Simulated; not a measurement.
## Response to strain in PbTe

Take PbTe in the rock salt structure (space group Fm-3m, No. 225; a = 6.569 Å) as the base. Axes: x, y, z lie along the cube axes.

Strains are applied to the cell and any free atomic positions relax; under biaxial strain the out-of-plane vector relaxes too.

The values are results of PBE (PAW; 420 eV plane waves; without spin-orbit coupling), not measurements.

```csv
"biaxial strain, plane normal [111], relaxed out of plane (%)",band gap (eV)
0,0.83
0.42,0.79
0.83,?
1.25,0.70
1.67,0.66
2.08,0.62
2.5,0.58
```

Question: Fit E_g = E₀ + Dε (ε in %) to the rows shown and predict the withheld row.

Answer: Least squares on the printed values gives E₀ = 0.83 eV, D = -101 meV per % of strain (largest residual 0.00 eV); this predicts 0.75 eV, and the run gives 0.74 eV, in agreement.

With Pb and Te present, leaving out spin-orbit coupling can change the band edges. No phonon test of stability was made.
